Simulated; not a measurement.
Step by step: surface energy of the WC(0001) slab, the mean of its two faces, with the listed reservoirs for the atoms in excess

Consider the surface energy of the WC(0001) slab, the mean of its two faces, with the listed reservoirs for the atoms in excess. Reaction: 6 WC (P-6m2) → cell A + C (graphite).

A: a slab of WC (P-6m2) cut along (0001), 11 atoms, hexagonal cell of 2.90 Å (7.3 Å²), symmetry P-6m2, 14.1 Å thick under 16 Å of vacuum, in-plane vectors held at the crystal's; planes from bottom to top: W | C | W | C | W | C | W | C | W | C | W; all atoms within 0.5 Å of the crystal's sites, so no reconstruction; spin state with PBE: run without spin.

The program with PAW potentials; structures come from PBE+D3(BJ) relaxations, nuclei static, no net charge. The program runs with its default PAW set. Other levels take these structures. The lattices are those relaxed with PBE+D3(BJ), so at other levels the solids can be strained, which adds to the spread. The runs are scalar-relativistic, without spin-orbit coupling.

Total energies of the cells in eV, at zero smearing width. They compare only within one column; the weights balance every element.

| cell | atoms | weight | PBE+D3(BJ) | PBEsol |
|---|---|---|---|---|
| A: WC(0001) slab | 11 | +1 | -63566.63887 | -62771.88537 |
| C (graphite) | 4 | +1/4 | -1004.33912 | -986.75221 |
| WC (P-6m2) | 2 | −6 | -10636.98031 | -10503.73106 |

PBE+D3(BJ): (-63566.63887) + 1/4 × (-1004.33912) − 6 × (-10636.98031) = 4.1582 eV; dividing by 2 × 7.294 Å² and converting at 16.022 J/m² per eV/Å² gives 4.57 J/m².

PBEsol: (-62771.88537) + 1/4 × (-986.75221) − 6 × (-10503.73106) = 3.8129 eV; dividing by 2 × 7.294 Å² and converting at 16.022 J/m² per eV/Å² gives 4.19 J/m².
